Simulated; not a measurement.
Consider a periodic stack without vacuum, fcc La (1 1 1) on silicon (1 1 1) (film strained to the substrate, faces as cut): substrate slab Si10, film La3, surface cells [[0, -1], [1, -1]] and [[0, -1], [1, -1]], film strained by +3.5 and +3.5 %, faces Si/Si and La/La as cut (like faces can put a slab off its formula). Its start:

```yaml
crystal:
  lattice:
    - [3.86787, 0.00000, -0.02539]
    - [1.93394, 3.34968, -0.01317]
    - [-1.13558, 1.11322, 25.48567]
  atoms:
    - { symbol: Si, position: [0.47916, 0.27726, 0.04449] }
    - { symbol: Si, position: [0.55175, 0.20544, 0.13639] }
    - { symbol: Si, position: [0.90056, 0.52765, 0.16683] }
    - { symbol: Si, position: [0.94001, 0.49678, 0.25976] }
    - { symbol: Si, position: [0.28779, 0.81985, 0.29067] }
    - { symbol: Si, position: [0.32632, 0.78922, 0.38372] }
    - { symbol: Si, position: [0.67422, 0.11242, 0.41474] }
    - { symbol: Si, position: [0.71611, 0.08411, 0.50808] }
    - { symbol: Si, position: [0.06624, 0.40784, 0.53879] }
    - { symbol: Si, position: [0.17331, 0.41000, 0.62994] }
    - { symbol: La, position: [0.88288, 0.05896, 0.70934] }
    - { symbol: La, position: [0.34634, 0.37774, 0.83778] }
    - { symbol: La, position: [0.77412, 0.63767, 0.96466] }
```

The start was prepared with a machine-learned potential, and the result is one local minimum, with the in-plane cell held and forces under 0.04 eV/Å; the film can end far from its bulk form.

Computed with PBE (plane waves to 420 eV, PAW). Scalar-relativistic, without spin–orbit coupling; the runs are not spin-polarised; PBE gaps are too small against experiment. Its k-point mesh 9×9×1, Fermi–Dirac width 0.05 eV.

Q: Predict the relaxed interface.

A: 
| Quantity | Value |
|---|---|
| interface area | 13.0 Å² |
| period | 25.44 Å |
| gaps between the outermost planes at the two interfaces | 2.19 and 2.19 Å |
| La–Si contacts across the interfaces within 1.22 times the sum of covalent radii | 6, mean 3.13 Å |
| estimate of the barrier | withheld, since the Fermi level falls at or inside a band of the host, which a slab this thin can't settle |
